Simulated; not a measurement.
The reference is Be in the hcp (Mg type) structure (space group P6_3/mmc, No. 194; a = 2.2627 Å, c = 3.5664 Å; relaxed with 0.1 eV smearing). Axes: x lies along a and z along c of the hexagonal cell.

Computed with plane-wave PAW DFT at the PBE level (unnamed code 420 eV), no spin-orbit coupling.

The change: the cell is compressed by 2.00 % along x with no lateral relaxation, atoms relaxed at fixed cell.

**Question.** Predict the stress tensor and what it implies for the stiffness.

**Answer.** Stress of the strained cell less that of the base (GPa, compression positive):
```
    7.0     0.0     0.0
    0.0     0.4     0.0
    0.0     0.0     0.1
```

Then −Δσ_ii/ε with ε = -0.0200 gives secant stiffness values (nonlinear terms included at this strain): C11 ≈ 350 GPa and C12 ≈ 20 GPa.

Stability against distortions was not tested.
